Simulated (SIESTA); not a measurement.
## Variants of one calculation on ZnSb4O8 (P1, 13 atoms in the cell)

```
CELL_PARAMETERS angstrom
      3.25597     0.00000     0.00000
      0.80099     8.36716     0.00000
      1.10232     3.81268     8.55771
ATOMIC_POSITIONS crystal
  Zn 0.43304 0.38112 0.82526
  Sb 0.62998 0.69416 0.48552
  Sb 0.05117 0.79448 0.81182
  Sb 0.86264 0.30618 0.13021
  Sb 0.24909 0.33814 0.47147
  O  0.78521 0.38938 0.30682
  O  0.36474 0.15423 0.23382
  O  0.55501 0.92768 0.68950
  O  0.13473 0.64312 0.68836
  O  0.20117 0.61031 0.38174
  O  0.93063 0.25992 0.93804
  O  0.66553 0.42384 0.60444
  O  0.35946 0.47687 0.02422
```

Base run A: LDA PW92, numerical atomic orbitals DZP, PseudoDojo LDA standard norm-conserving potentials (rewritten from UPF to PSML) in SIESTA, self-consistent single point.

Its settings: XC.functional = LDA; XC.authors = PW92; potentials = PseudoDojo LDA standard; PAO.BasisSize = DZP; PAO.EnergyShift = 0.01 Ry; MeshCutoff = 350 Ry; kgrid.MonkhorstPack = 7 3 3; OccupationFunction = MP; OccupationMPOrder = 0; ElectronicTemperature = 580.23 K; MaxSCFIterations = 150; SCF.Mixer.Method = Pulay; SCF.Mixer.Weight = 0.25; SCF.Mixer.History = 6; SCF.DM.Tolerance = 1.0E-04.

The starting cell comes from a database of computed structures (which also holds hypothetical and non-ambient phases and stackings), without a prior relaxation at this level. Spin-orbit coupling is off. Values carry the incompleteness of an atom-centred basis. In the base run, with a pressure of about -5 GPa the cell is away from its equilibrium volume at this level.

ΔF is the free energy per atom less that of run A. A dash stands where there is no value to compare (another energy zero or no entropy term, no result, no spin, no clean gap, or a mesh too coarse for one). Total energies depend on the potentials, the functional and any Hubbard or dispersion term, so they are compared only between runs that share all of them.

Run A gave: pressure (GPa) -4.52; largest force (eV/Å) 0.669; gap on the mesh (eV) 1.721; k-points 32; basis size 195.

Runs:
- B: MeshCutoff: 350 Ry → 525 Ry
- C: kgrid.MonkhorstPack: 7 3 3 → 6 3 2
- D: ElectronicTemperature: 580.23 K → 290.11 K
- E: kgrid.MonkhorstPack: 7 3 3 → 16 7 6
- F: DFTU.ProjectorGenerationMethod: default → 2; DFTU.CutoffNorm: default → 0.9; DFTU.FirstIteration: default → true; DFTU.proj: default → [Zn 1, n=3 2, 6.00 0.00, 0.00 0.00] [LDA PW92+U]
- G: PAO.BasisSize: DZP → SZP
- H: PAO.SplitNorm: default → 0.1
- I: SCF.DM.Tolerance: 1.0E-04 → 1.0E-03

Problem. What does run E change against A?

Solution. The free energy is nearly the same (within 1 meV/atom), the pressure stays at -4.52 GPa, the largest force moves little (0.669 to 0.668 eV/Å) and the gap on the mesh goes from 1.721 to 1.705 eV.

Problem. What does run H change against A?

Solution. The free energy is nearly the same (within 1 meV/atom), the pressure goes from -4.52 to -4.10 GPa, the largest force goes from 0.669 to 0.695 eV/Å and the gap on the mesh hardly changes (1.721 to 1.727 eV).

```tsv
run	ΔF (meV/atom)	pressure (GPa)	largest force (eV/Å)	gap on the mesh (eV)	k-points	basis size
A	0.00	-4.52	0.669	1.721	32	195
B	0.00	-4.53	0.668	1.721	32	195
C	0.08	-4.52	0.669	1.723	22	195
D	0.00	-4.52	0.669	1.721	32	195
E	-0.03	-4.52	0.668	1.705	361	195
F	–	-4.43	0.623	1.735	32	195
G	–	-3.67	1.123	1.647	32	141
H	-0.29	-4.10	0.695	1.727	32	195
I	0.00	-4.52	0.669	1.721	32	195
```
